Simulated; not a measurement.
Starting geometry of a relaxation of a model of amorphous Al₂₈O₄₃Ca, as a machine-learned potential (CHGNet) left it. It is a model cell: composition and starting density were chosen by hand, and all elements were melted together.

```xyz
72
Lattice="9.2555 0.0000 0.0000 0.0000 9.2555 0.0000 0.0000 0.0000 9.2555" Properties=species:S:1:pos:R:3 pbc="T T T"
Al     1.7351     3.2319     7.2855
Al     4.6464     4.4389     7.2533
Al     6.0168     4.4950     1.5420
Al     0.3864     3.7804     4.4059
Al     6.3697     3.8895     4.6030
Al     1.7476     5.2988     2.7637
Al     4.7201     1.3643     5.2376
Al     1.9571     2.0661     2.6300
Al     1.9411     7.3971     6.5320
Al     0.2818     5.4063     7.1671
Al     7.9358     1.9449     5.5872
Al     4.2216     2.8904     0.2993
Al     2.9764     0.7981     7.0089
Al     7.7035     7.7612     6.2078
Al     3.0332     8.9911     0.0817
Al     4.9050     7.5750     6.8052
Al     0.4382     1.3143     9.2536
Al     0.3864     0.2114     4.4431
Al     4.9493     1.1980     2.3102
Al     5.0168     7.3533     1.6406
Al     0.1801     4.1624     1.0694
Al     7.5887     3.7124     8.2446
Al     3.0255     8.2552     4.0043
Al     7.4280     6.6952     9.0102
Al     7.6706     8.9009     1.5653
Al     3.0744     5.7037     9.1278
Al     0.8170     8.1556     2.0300
Al     5.0349     6.1414     4.5141
O      6.8227     7.9462     7.8318
O      1.7588     7.0538     3.1380
O      3.5285     7.0483     5.4929
O      8.6624     8.7995     3.0134
O      7.6582     4.1666     0.7591
O      8.0518     0.8676     0.3986
O      4.5285     6.1133     7.8274
O      6.2348     2.1067     4.7388
O      1.7977     6.1377     7.8177
O      6.1957     7.0830     5.5052
O      5.8583     8.9928     1.6384
O      3.3901     1.8074     1.6461
O      4.9103     0.1199     6.4613
O      1.8544     8.9290     5.4619
O      5.0230     4.5904     5.5459
O      0.0826     6.9799     6.2078
O      3.5358     7.4248     0.7207
O      4.3919     7.1685     3.2353
O      6.2278     6.3102     0.9849
O      3.3725     2.2093     6.0273
O      2.9113     8.4076     7.6662
O      7.7940     5.4821     7.7413
O      2.1485     3.6547     3.5086
O      0.7717     2.4685     1.3436
O      5.7260     2.5865     1.5694
O      8.5837     7.4605     0.8983
O      3.9751     1.1693     8.6886
O      8.1869     0.1047     5.6018
O      4.2726     4.6166     0.9606
O      1.7018     5.2177     1.0198
O      4.2814     0.4739     3.7983
O      5.9622     4.9650     3.2977
O      5.7219     3.3916     8.1965
O      3.1705     3.8392     8.1584
O      0.1666     1.9825     4.4796
O      1.3724     9.1245     0.6057
O      1.7666     0.3037     3.1215
O      7.9785     3.8710     5.1940
O      0.0284     4.7636     2.9017
O      1.1323     4.2805     5.9824
O      7.8373     2.2198     7.3064
O      1.4222     1.5343     7.7429
O      0.3288     3.8856     8.3912
Ca     6.2756     0.9418     8.2587
```

Level of theory: PBE, scalar-relativistic without spin-orbit coupling (plane waves to 420 eV, PAW). Sampling: the zone centre alone; Fermi-Dirac width 0.02 eV; no spin polarisation. The cell may change its volume and shape.

Cut-offs for bonds: Al-Al 2.66 Å, Al-O 2.30 Å, Al-Ca 3.27 Å, O-O 1.58 Å, O-Ca 2.90 Å, Ca-Ca 3.87 Å. Two cations that share two anions don't count as bonded, nor two that share one unless they lie closer than Al-Al 2.59 Å, Al-Ca 3.18 Å, Ca-Ca 3.77 Å.

Q: What does the relaxation do?

A: The energy falls by 8 meV/atom in 12 steps, and the largest force component goes from 0.29 to 0.013 eV/Å. The run converged. The volume changes by +3.0 %, to 816.6 Å³ (the energy change holds a step of up to some meV/atom where a fresh plane-wave basis is taken at the new cell). Stress components of up to 0.0 GPa stay. Mean coordination at one set of cut-offs (metal atoms count anions alone where O, N, F or Cl are present): Al 4.68 to 4.64, O 3.19 to 3.16, Ca 6.00 to 6.00.

Q: How do the atoms move (Å, apart from the cell's own change and a common shift)?

A: 
```tsv
atom	dx	dy	dz
O42	-0.13	-0.24	-0.22
Al13	0.19	0.15	0.21
O49	-0.14	0.10	-0.07
Al15	-0.04	-0.12	-0.08
O55	0.05	-0.07	0.11
O70	0.08	0.04	0.09
Al1	-0.07	0.06	0.09
O30	0.00	-0.01	-0.12
O69	-0.05	0.08	-0.07
O45	0.07	-0.03	-0.08
O48	0.10	-0.03	0.01
Al7	0.01	-0.11	0.00
Al17	0.08	-0.01	0.06
Al16	0.04	-0.06	-0.07
O44	-0.04	-0.02	0.09
O40	0.04	0.07	0.05
O68	-0.07	-0.02	0.06
O66	0.00	0.01	-0.10
Al6	0.02	-0.01	-0.09
Al23	-0.07	-0.02	-0.04
O61	-0.02	-0.02	0.08
O43	0.06	0.02	0.05
Al18	-0.03	0.01	-0.08
Al12	0.06	0.00	0.06
O32	-0.03	0.04	-0.06
O46	-0.05	-0.05	-0.03
O41	0.01	-0.03	0.07
Ca72	0.06	-0.04	-0.02
Al26	0.02	-0.05	-0.05
O50	-0.03	-0.01	0.07
O65	-0.03	0.05	-0.05
O53	0.03	0.02	0.05
O34	0.03	0.03	-0.05
O60	-0.06	-0.02	0.02
Al22	-0.02	-0.01	0.06
O54	-0.04	0.05	-0.02
Al10	-0.04	0.02	0.05
Al25	-0.02	0.05	-0.03
Al3	0.00	0.02	0.06
O67	0.03	-0.04	-0.03
O71	-0.03	0.01	0.05
Al8	0.02	0.05	-0.01
Al9	-0.03	0.01	-0.04
O56	-0.01	0.01	-0.05
O51	0.02	0.04	0.01
O64	0.03	-0.02	0.03
Al19	-0.01	0.02	0.04
Al27	-0.04	0.00	-0.01
O58	-0.01	0.01	-0.04
O31	0.04	0.00	0.00
Al2	0.03	-0.03	0.01
O29	0.00	-0.02	-0.03
O38	0.02	0.01	-0.03
Al11	0.00	0.03	-0.02
O52	0.04	0.01	0.00
Al24	-0.03	0.02	0.01
O39	-0.02	0.02	0.02
O63	0.02	0.02	0.02
O35	0.01	-0.01	-0.03
O37	0.02	-0.01	-0.03
Al21	-0.02	-0.01	0.03
Al4	0.02	0.02	0.01
O36	-0.01	-0.01	0.02
O59	-0.01	-0.02	0.00
O47	-0.01	0.02	0.02
Al5	-0.03	0.00	0.00
Al20	-0.01	-0.01	0.02
O33	-0.01	0.01	0.02
Al28	-0.02	0.01	0.00
Al14	0.00	0.01	0.00
O62	0.01	-0.01	0.00
O57	0.01	0.00	-0.01
```
